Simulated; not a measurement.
**BeSe: response to strain**

The reference is BeSe in the zinc blende structure (space group F-43m, No. 216).

```
BeSe
1.0
    0.00000     2.58883     2.58883
    2.58883     0.00000     2.58883
    2.58883     2.58883     0.00000
Se Be
1 1
Direct
  0.75000   0.75000   0.75000
  0.00000   0.00000   0.00000
```

Cartesian axes are those of the cell as printed.

Strains are applied to the cell and any free atomic positions relax; under biaxial strain the out-of-plane vector relaxes too; under stress the whole cell relaxes.

The values are results of DFT with PBE, PAW potentials and a 420 eV plane-wave cutoff, no spin-orbit coupling, earlier PAW set, not measurements.

Candidates:
(a) isotropic strain −0.91 %
(b) uniaxial stress, 5 GPa tension along x
(c) biaxial strain +2.77 %, plane normal [111], relaxed out of plane
(d) isotropic strain +0.61 %

Notes on the quantities. energy relative to the base: free energy F.

Problem. Order them by energy relative to the base, highest first.

Solution. (c) biaxial strain +2.77 %, plane normal [111], relaxed out of plane (+14 meV/atom), (b) uniaxial stress, 5 GPa tension along x (+13 meV/atom), (a) isotropic strain −0.91 % (+3.1 meV/atom), (d) isotropic strain +0.61 % (+1.3 meV/atom)

Stability under load was not tested beyond the relaxation.
